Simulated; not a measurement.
## NaI: response to strain

The parent structure is NaI in the rock salt structure (space group Fm-3m, No. 225; a = 6.5281 Å). Axes: x, y, z lie along the cube axes.

Strains are applied to the cell and any free atomic positions relax.

Method: plane-wave PAW DFT at the PBE level (unnamed code 420 eV), no spin-orbit coupling.

Notes on the quantities. energy relative to the base: free energy F.

| variant | energy relative to the base | band gap | volume per atom |
|---|---|---|---|
| base | 0 meV/atom | 3.58 eV | 34.78 Å³ |
| tensor shear ε_xy = +1.43 % | +0.6 meV/atom | 3.51 eV | 34.77 Å³ |
| tensor shear ε_xy = +2.00 % | +1.2 meV/atom | 3.48 eV | 34.76 Å³ |
| tensor shear ε_xy = +0.86 % | +0.2 meV/atom | 3.54 eV | 34.77 Å³ |
| tensor shear ε_xy = +1.71 % | … | … | 34.76 Å³ |
| tensor shear ε_xy = +0.29 % | 0.0 meV/atom | 3.57 eV | 34.77 Å³ |
| tensor shear ε_xy = +1.14 % | +0.4 meV/atom | 3.53 eV | 34.77 Å³ |
| tensor shear ε_xy = +0.57 % | +0.1 meV/atom | 3.55 eV | 34.77 Å³ |

### Question
Complete the table.

### Answer

- tensor shear ε_xy = +1.71 %, energy relative to the base: +0.9 meV/atom
- tensor shear ε_xy = +1.71 %, band gap: 3.50 eV

Spin-orbit coupling, missing from the scalar runs, can matter with I. No phonon test of stability was made.
